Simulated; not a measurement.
```yaml
crystal:
  lattice:
    - [3.28548, 0.00000, 0.00000]
    - [-1.64274, 2.84531, 0.00000]
    - [0.00000, 0.00000, 32.40100]
  atoms:
    - { symbol: Se, position: [0.66667, 0.33333, 0.27460] }
    - { symbol: W, position: [0.33333, 0.66667, 0.32657] }
    - { symbol: Se, position: [0.66667, 0.33333, 0.37874] }
    - { symbol: In, position: [0.33333, 0.66667, 0.47444] }
    - { symbol: In, position: [0.00000, 0.00000, 0.55834] }
    - { symbol: In, position: [0.66667, 0.33333, 0.63944] }
    - { symbol: In, position: [0.33333, 0.66667, 0.72312] }
```

Level of theory: PBE+D3(BJ) (plane waves to 420 eV, PAW). No spin–orbit coupling; with elements this heavy it can move edges by tenths of an eV. Its k-point mesh 15×15×1, Fermi–Dirac width 0.05 eV. A dipole correction is on.

**Question.** Name the layers and their stacking, and give its binding and band alignment.

**Answer.** In-slab (1×1) on WSe2 (1×1), started at antiparallel, shifted by (1/3,2/3) (WSe2 trigonal-prismatic (1H); facing atoms over hollows or bridges; layers strained to one cell); the local minimum reached from a spacing of 2.9 Å, and another start can end elsewhere.
- step of the vacuum level across the stack (top less bottom) = -0.31 eV
- in-plane strain of In-slab against the same thin slab relaxed alone = -0.8 %
- interaction energy of the frozen layers = -36.6 meV/Å²
- interaction energy without the D3 term at this geometry = -1.1 meV/Å²
- work functions of the lower and upper faces = 4.00 and 3.69 eV
- electron and hole barriers of WSe2, by shifting the isolated sheet's edges rigidly with the potential inside it = 0.57 and 1.07 eV
- work function of the free In-slab face = 3.73 eV
- electron barrier by the Schottky–Mott rule, from the layers frozen as in the stack = 0.32 eV
